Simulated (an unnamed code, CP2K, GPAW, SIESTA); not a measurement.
# One structure in several programs: WSi2 (P1, 3 atoms in the cell)

Self-consistent single point, at a second geometry (atoms moved at random). First geometry:

```xyz
3
Lattice="-1.6050 1.6050 3.9150 1.6050 -1.6050 3.9150 1.6050 1.6050 -3.9150" Properties=species:S:1:pos:R:3 pbc="T T T"
Si     0.0000     0.0000     5.2069
Si     0.0000     0.0000     2.6231
W      0.0000     0.0000     0.0000
```

Second geometry:
```
CELL_PARAMETERS angstrom
     -1.60500     1.60500     3.91500
      1.60500    -1.60500     3.91500
      1.60500     1.60500    -3.91500
ATOMIC_POSITIONS crystal
  Si 0.64734 0.65889 0.97877
  Si 0.34407 0.32837 0.99870
  W  0.00859 0.01274 0.02252
```

Shared settings, as the unnamed code writes them: kpoints.mp_grid.grid = 10 10 10; scf.occupations.method = fermi_dirac; scf.occupations.width = 0.0073 Ry. Potentials and cutoffs stand in the table.

```
code                                                                                                                      model  ΔF from the first geometry (meV/atom)  pressure (GPa)  largest force (eV/Å)       cutoff
------  -----------------------------------------------------------------------------------------------------------------------  -------------------------------------  --------------  --------------------  -----------
SIESTA  GGA PBE, numerical atomic orbitals DZP, PseudoDojo PBE standard norm-conserving potentials (rewritten from UPF to PSML)                                   19.6            7.15                 0.886  grid 400 Ry
GPAW                                                                               PBE, GPAW PAW datasets PBE (gpaw-data 1.0.1)                                   19.6            5.64                 0.908       550 eV
unnamed                                                                                                  PBE, default PAW files                                   19.2            4.88                 0.892      default
CP2K                                                    PBE, GPW, DZVP-MOLOPT-SR-GTH basis, GTH-PBE potentials (GTH_POTENTIALS)                                   18.9            4.56                 0.873  grid 500 Ry
```

Size of the force on each atom (eV/Å): Sizes of forces hide their directions.

| code | Si1 | Si2 | W3 |
|---|---|---|---|
| SIESTA | 0.858 | 0.679 | 0.886 |
| GPAW | 0.853 | 0.660 | 0.908 |
| unnamed code | 0.835 | 0.642 | 0.892 |
| CP2K | 0.823 | 0.632 | 0.873 |

On the unnamed code's run: spin-orbit coupling is off. Spin polarisation is off.

The spread over the programs that give each value: ΔF from the first geometry within 0.7 meV/atom; pressure within 2.59 GPa; largest force within 0.035 eV/Å.

SIESTA and CP2K use small atom-centred bases, whose incompleteness enters pressures, forces and empty levels differently from a plane-wave cutoff. The unnamed code's pressure is given at a fixed set of plane waves, as the other plane-wave codes print theirs; with its correction for the finite basis it is 4.93 GPa. In the pressure, SIESTA (by 1.89) lies more than 1 GPa from the median of the plane-wave programs.

The starting cell has typed, rounded lattice constants, without a prior relaxation at this level. For this run, on top of that: atoms moved at random.

Keys are those of the unnamed code.
